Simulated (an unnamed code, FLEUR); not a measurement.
A FLEUR input for a self-consistent single point of a sheet of PtS2 (3 atoms in the cell) (DFT, PBE, all-electron FLAPW (FLEUR, film geometry), scalar-relativistic valence):

Input of the input generator:

```
scf PtS2
&input film=t /
6.3381888234 0.0000004357 0.0000000000
-3.1690947890 5.4890323172 0.0000000000
0.0000000000 0.0000000000 14.3241130309 11.3241130309
1.0
1.0 1.0 1.0

3
78 -0.0113700000 -0.0115100000 -0.0465212528
16 0.3486690000 0.6739820000 2.6620565155
16 0.6627010000 0.3375280000 -2.6620565155

&comp jspins=1 /
&kpt div1=11 div2=11 div3=1 /
&end /
```

```xml
<?xml version="1.0" encoding="UTF-8" standalone="no"?>
<fleurInput fleurInputVersion="0.39">
   <comment>
      scf PtS2                                                                                            
   </comment>
   <calculationSetup>
      <cutoffs Kmax="4.1" Gmax="16.4" GmaxXC="16.4" numbands="0"/>
      <scfLoop itmax="100" minDistance="0.00001" maxIterBroyd="25" imix="Anderson" alpha="0.05" precondParam="0.8" spinf="2.0"/>
      <coreElectrons ctail="T" frcor="F" kcrel="0" coretail_lmax="0"/>
      <xcFunctional name="pbe" relativisticCorrections="F"/>
      <magnetism jspins="1"/>
      <soc l_soc="F" theta="0.0" phi="0.0" spav="F"/>
      <expertModes spex="0" secvar="F"/>
      <geometryOptimization l_f="T" forcealpha="1.0" forcemix="BFGS" epsdisp="0.00001" epsforce="0.00001"/>
      <ldaU l_linMix="F" mixParam="0.05" spinf="1.0"/>
   </calculationSetup>
   <cell>
      <bzIntegration valenceElectrons="28.0" mode="hist" fermiSmearingEnergy="0.00367493">
         <kPointListSelection listName="default-1"/>
         <!-- k-points included here -->
         <xi:include xmlns:xi="http://www.w3.org/2001/XInclude" href="kpts.xml"> </xi:include>
      </bzIntegration>
      <!-- symmetry operations included here -->
      <xi:include xmlns:xi="http://www.w3.org/2001/XInclude" href="sym.xml"> </xi:include>
      <filmLattice scale="1.0" dVac="8.8400" dTilda="11.3400">
         <bravaisMatrixFilm>
            <row-1>    6.3381888234000003     0.0000004357000000</row-1>
            <row-2>   -3.1690947889999999     5.4890323172000004</row-2>
         </bravaisMatrixFilm>
         <vacuumEnergyParameters vacuum="1" spinUp="-.25" spinDown="-.25"/>
         <vacuumEnergyParameters vacuum="2" spinUp="-.25" spinDown="-.25"/>
      </filmLattice>
   </cell>
   <atomSpecies>
      <species name="Platinum (Pt)" element="Pt" atomicNumber="78">
         <mtSphere radius="2.48" gridPoints="857" logIncrement="0.016"/>
         <atomicCutoffs lmax="10" lnonsphr="8"/>
         <electronConfig flipSpins="F">
            <coreConfig>(1s1/2) (2s1/2) (2p1/2) (2p3/2) (3s1/2) (3p1/2) (3p3/2) (4s1/2) (3d3/2) (3d5/2) (4p1/2) (4p3/2) (5s1/2) (4d3/2) (4d5/2) (4f5/2) (4f7/2)</coreConfig>
            <valenceConfig>(5p1/2) (5p3/2) (6s1/2) (5d3/2) (5d5/2)</valenceConfig>
            <stateOccupation state="(6s1/2)" spinUp="0.5" spinDown="0.5"/>
            <stateOccupation state="(5d3/2)" spinUp="1.8" spinDown="1.8"/>
            <stateOccupation state="(5d5/2)" spinUp="2.7" spinDown="2.7"/>
         </electronConfig>
         <energyParameters s="6" p="6" d="5" f="5"/>
         <lo type="SCLO" l="1" n="5" eDeriv="0"/>
      </species>
      <species name="Sulfur (S)" element="S" atomicNumber="16">
         <mtSphere radius="1.62" gridPoints="559" logIncrement="0.02"/>
         <atomicCutoffs lmax="6" lnonsphr="4"/>
         <electronConfig flipSpins="F">
            <coreConfig>(1s1/2) (2s1/2) (2p1/2) (2p3/2)</coreConfig>
            <valenceConfig>(3s1/2) (3p1/2) (3p3/2)</valenceConfig>
            <stateOccupation state="(3p1/2)" spinUp="0.6666666666667" spinDown="0.6666666666667"/>
            <stateOccupation state="(3p3/2)" spinUp="1.3333333333333" spinDown="1.3333333333333"/>
         </electronConfig>
         <energyParameters s="3" p="3" d="3" f="4"/>
      </species>
   </atomSpecies>
   <atomGroups>
      <atomGroup species="Platinum (Pt)">
         <filmPos label="                   1">-.0113700000 -.0115100000 -.0465212528</filmPos>
         <force calculate="T" relaxXYZ="TTT"/>
      </atomGroup>
      <atomGroup species="Sulfur (S)">
         <filmPos label="                   2">.3486690000 -.3260180000 2.6620565155</filmPos>
         <force calculate="T" relaxXYZ="TTT"/>
      </atomGroup>
      <atomGroup species="Sulfur (S)">
         <filmPos label="                   3">-.3372990000 .3375280000 -2.6620565155</filmPos>
         <force calculate="T" relaxXYZ="TTT"/>
      </atomGroup>
   </atomGroups>
   <output dos="F" band="F" slice="F">
      <checks vchk="F" cdinf="F"/>
      <bandDOS minEnergy="-.5*Htr" maxEnergy="0.5*Htr" sigma="0.015" storeEVData="T"/>
      <vacuumDOS vacdos="F" integ="F" star="F" nstars="0" locx1="0.0" locy1="0.0" locx2="0.0" locy2="0.0" nstm="0" tworkf="0.0"/>
      <unfoldingBand unfoldBand="F" supercellX="1" supercellY="1" supercellZ="1"/>
      <plotting iplot="0" polar="F">
         <plot TwoD="T" vec1="  1.0  0.0  0.0" vec2="  0.0  1.0  0.0" vec3="  0.0  0.0  1.0" zero="  0.0  0.0 -0.5" file="plot"/>
      </plotting>
      <chargeDensitySlicing numkpt="0" minEigenval="0.0" maxEigenval="0.0" nnne="0" pallst="F"/>
      <specialOutput eonly="F"/>
      <magneticCircularDichroism mcd="F" energyLo="-10.0" energyUp="0.0"/>
   </output>
  <!-- We include the file relax.xml here to enable relaxations (see documentation) -->
  <xi:include xmlns:xi="http://www.w3.org/2001/XInclude" href="relax.xml"> <xi:fallback/> </xi:include>
</fleurInput>
```

Give the unnamed-code input for the same structure, mesh, smearing and functional.

This is the input that was run; spellings and numerical settings could be chosen otherwise.

Unnamed-code input:
```yaml
crystal:
  lattice:
    - [3.35402500, 0.00000000, 0.00000000]
    - [-1.67701300, 2.90467100, 0.00000000]
    - [0.00000000, 0.00000000, 16.79262400]
  atoms:
    - { symbol: Pt, position_ang: [-0.01883284, -0.03343276, 8.37990561] }
    - { symbol: S, position_ang: [0.03916797, 1.95769597, 9.81322324] }
    - { symbol: S, position_ang: [1.65667688, 0.98040779, 6.99582395] }
basis:
  ecutwfc: 420.0 eV
kpoints:
  mp_grid:
    grid: [11, 11, 1]
hamiltonian:
  xc: pbe
  pseudopotentials:
    paw: { folder: ./paw }
    kind: paw
scf:
  occupations:
    method: fermi_dirac
    width: 0.1 eV
output:
  forces: true
  eigenvalues: true
  stress: true
```

Basis settings and potentials, where a program has them, do not carry over. This input uses DFT, PBE, plane waves, PAW files.

The starting cell was generated: these elements placed on a structure prototype, without a prior relaxation; it need not be a known phase or ordering of this composition. Its lattice was rescaled in the plane by a random factor within 2.5 % of one. For this run, on top of that: atoms moved at random.
